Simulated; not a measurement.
Response to strain in Sn

Start from Sn in the diamond structure (space group Fd-3m, No. 227; relaxed with 0.1 eV smearing).

```
Sn
1.0
    0.00000     3.32808     3.32808
    3.32808     0.00000     3.32808
    3.32808     3.32808     0.00000
Sn
2
Direct
  0.00000   0.00000   0.00000
  0.25000   0.25000   0.25000
```

Cartesian axes are those of the cell as printed.

Strains are applied to the cell and any free atomic positions relax.

Computed with PBE (plane waves to 420 eV, PAW, spin-orbit coupling left out).

Candidates:
(a) tensor shear ε_xy = +0.86 %
(b) tensor shear ε_xy = +2.00 %
(c) tensor shear ε_xy = +0.29 %
(d) tensor shear ε_xy = +1.43 %
(e) tensor shear ε_xy = +1.14 %

Notes on the quantities. energy relative to the base: free energy F.

Order them by energy relative to the base, lowest first.

(c) tensor shear ε_xy = +0.29 % (+0.1 meV/atom), (a) tensor shear ε_xy = +0.86 % (+0.9 meV/atom), (e) tensor shear ε_xy = +1.14 % (+1.5 meV/atom), (d) tensor shear ε_xy = +1.43 % (+2.4 meV/atom), (b) tensor shear ε_xy = +2.00 % (+4.6 meV/atom)

No phonon test of stability was made.

The program is a quantum-chemistry and plane-wave code.
